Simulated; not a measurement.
We consider Hg (R-3m, No. 166), described by BLYP (PAW).

The input as run:

Input:
```yaml
crystal:
  lattice:
    - [2.435072, -1.728705, 0.0]
    - [2.435072, 1.728705, 0.0]
    - [1.20783, 0.0, 2.731143]
  atoms:
    - { symbol: Hg, position: [0.0, 0.0, 0.0] }
basis:
  ecutwfc: 520
  ecutrho_ratio: 4
  xc_grid: 2
kpoints:
  mp_grid: { grid: [20, 20, 20] }
hamiltonian:
  xc: blyp
  dispersion: none
  pseudopotentials: { kind: paw }
scf:
  occupations: { method: fermi_dirac, width: 0.05 }
  convergence: { dr2_threshold: 0.0000000001 }
output:
  forces: false
  stress: true
  eigenvalues: true
```

Question: How many irreducible k-points, plane waves at Γ does the program set up, and what pressure does the run end with?

Answer: 781 irreducible k-points, 609 plane waves at Γ; P = 13.08 GPa, so the cell is compressed and would expand at this level.

From the output:

```
Crystal: 1 atoms, lattice volume = 22.994 Å³
Basis set: ecut = 520 eV, 609 PW (Γ), exchange–correlation on 48×48×48 points (8 copies of the dense FFT grid, shifted against one another)
Bands: 14, of which v1, the nominal top of the filled ones, is band 10 counted from 1 (9 counted from 0)
Symmetry: 12 space group operations
Space group: R-3m (ITA 166), of the structure as read, at distance tolerance 2.8e-5 Å
k-points: 781 of 8000
Functional: x = b88, c = lyp
SCF iter   1: F=—  HF=-13840.658263 eV  |F-HF|=—  |Δ(HF+E_count)|=         —  Δρ=5.12e-3  dr2=4.73e-3
SCF iter   2: F=—  HF=-13840.658863 eV  |F-HF|=—  |Δ(HF+E_count)|=   6.00e-4  Δρ=3.40e-3  dr2=2.56e-3
  ...
SCF iter   6: F=—  HF=-13840.659079 eV  |F-HF|=—  |Δ(HF+E_count)|=   5.67e-7  Δρ=3.84e-6  dr2=2.73e-9
SCF iter   7: F=-13840.659079 eV  HF=-13840.659079 eV  |F-HF|=4.37e-11  |Δ(HF+E_count)|=   5.18e-9  Δρ=2.76e-7  dr2=1.38e-11
SCF 1 converged in 7 iterations: F = -13840.659079 eV  dr2 = 1.38e-11
SCF converged after 7 iterations
Free energy (F): -13840.659079 eV
Internal energy: -13840.656224 eV  (E = F + TS)
E sigma→0 (E₀):  -13840.657651 eV
Fermi energy:    15.940704 eV
--- Stress (GPa, compression-positive) ---
       13.466103      -0.000000       0.291770
       -0.000000      12.816789      -0.000000
        0.291770      -0.000000      12.947896
  P = ⅓ Tr σ = 13.0769 GPa (130.769 kbar)
```

The PAW data were made under PBE.

Note: this is the measured cell of α-mercury. It lies under more than 10 GPa because BLYP without a dispersion correction binds mercury too weakly. Note: cell and atoms aren't relaxed at this level (pressure 13.1 GPa).
